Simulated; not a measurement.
## Response to strain and stress in ZnSnO3

Base system: ZnSnO3 (space group R3c, No. 161).

```
CELL_PARAMETERS angstrom
      2.67093     1.54206     4.73637
     -2.67093     1.54206     4.73637
      0.00000    -3.08412     4.73637
ATOMIC_POSITIONS crystal
  Zn 0.29384 0.29384 0.29384
  Zn 0.79384 0.79384 0.79384
  Sn 0.01219 0.01219 0.01219
  Sn 0.51219 0.51219 0.51219
  O  0.72364 0.11706 0.40357
  O  0.40357 0.72364 0.11706
  O  0.11706 0.40357 0.72364
  O  0.90357 0.61706 0.22364
  O  0.22364 0.90357 0.61706
  O  0.61706 0.22364 0.90357
```

Cartesian axes are those of the cell as printed.

Strains are applied to the cell and any free atomic positions relax; under biaxial strain the out-of-plane vector relaxes too; under stress the whole cell relaxes.

The values are results of DFT with PBE, PAW potentials and a 420 eV plane-wave cutoff, no spin-orbit coupling, earlier PAW set, not measurements.

Candidates:
(a) uniaxial stress, 0.5 GPa tension along z
(b) biaxial strain −0.96 %, plane normal [001], relaxed out of plane
(c) biaxial strain −4.43 %, plane normal [001], relaxed out of plane
(d) biaxial strain −1.52 %, plane normal [001], relaxed out of plane
(e) biaxial strain −1.77 %, plane normal [001], relaxed out of plane

Notes on the quantities. energy relative to the base: free energy F.

Q: Order them by energy relative to the base, lowest first.

A: (a) uniaxial stress, 0.5 GPa tension along z (+0.1 meV/atom), (b) biaxial strain −0.96 %, plane normal [001], relaxed out of plane (+2.2 meV/atom), (d) biaxial strain −1.52 %, plane normal [001], relaxed out of plane (+5.6 meV/atom), (e) biaxial strain −1.77 %, plane normal [001], relaxed out of plane (+7.6 meV/atom), (c) biaxial strain −4.43 %, plane normal [001], relaxed out of plane (+49 meV/atom)

Stability under load was not tested beyond the relaxation.
